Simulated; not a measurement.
## Effective masses and thermopower of CdS under load (space group Imm2)

Here is the system:

```yaml
crystal:
  lattice:
    - [0.05600, 2.97666, 2.81323]
    - [2.97666, 0.05600, 2.81323]
    - [3.03266, 3.03266, 0.00000]
  atoms:
    - { symbol: Cd, position: [0.00431, 0.00431, 0.99569] }
    - { symbol: S, position: [0.24569, 0.24569, 0.25431] }
```

Calculation: PBEsol with spin-orbit coupling, rigid bands (plane waves, PAW). Condition of this run: uniaxial stress along [110] of -2 GPa (compression positive) (the target of the relaxation). Cell: cell and atoms relaxed with PBEsol, then loaded as said.

```
Quantity                                                                                                                                                             Result
---------------------------------------------------------------------------------------------------------------------------------------  ----------------------------------
band gap                                                                                                                                                            0.88 eV
electron conductivity mass (300 K, dilute)                                                                                               0.127 (x), 0.127 (y), 0.119 (z) mₑ
hole conductivity mass (300 K, dilute)                                                                                                      0.82 (x), 0.82 (y), 0.54 (z) mₑ
effective density of states N_c (300 K)                                                                                                                         1.1e18 cm⁻³
effective density of states N_v (300 K)                                                                                                                         1.7e19 cm⁻³
density-of-states mass, electrons                                                                                                                                  0.121 mₑ
density-of-states mass, holes                                                                                                                                       0.76 mₑ
Seebeck coefficient, n-type 1e19 cm⁻³, 300 K                                                                                                                       -78 μV/K
best n-type power factor at 300 K for τ = 10 fs (best axis; densities from 1e16 to 1e21 cm⁻³ tried, whether or not they can be reached)        1.35 μW/(cm·K²) at 3e18 cm⁻³
Seebeck coefficient, p-type 1e19 cm⁻³, 300 K                                                                                                                       310 μV/K
best p-type power factor at 300 K for τ = 10 fs (best axis; densities from 1e16 to 1e21 cm⁻³ tried, whether or not they can be reached)        12.3 μW/(cm·K²) at 3e20 cm⁻³
```

Rigid bands; masses and Seebeck coefficients take one relaxation time τ for all states and one kind of carrier; polarons and phonon drag are left out.

This is zinc-blende CdS stretched along [110]; the load alone lowers its symmetry to Imm2. The form stable at room temperature and pressure is wurtzite (space group No. 186).

The axes x, y and z are the cubic ones. The load lies midway between x and y, so these two are equal by symmetry, but the xy plane is not isotropic: conduction along the load differs from that across it.
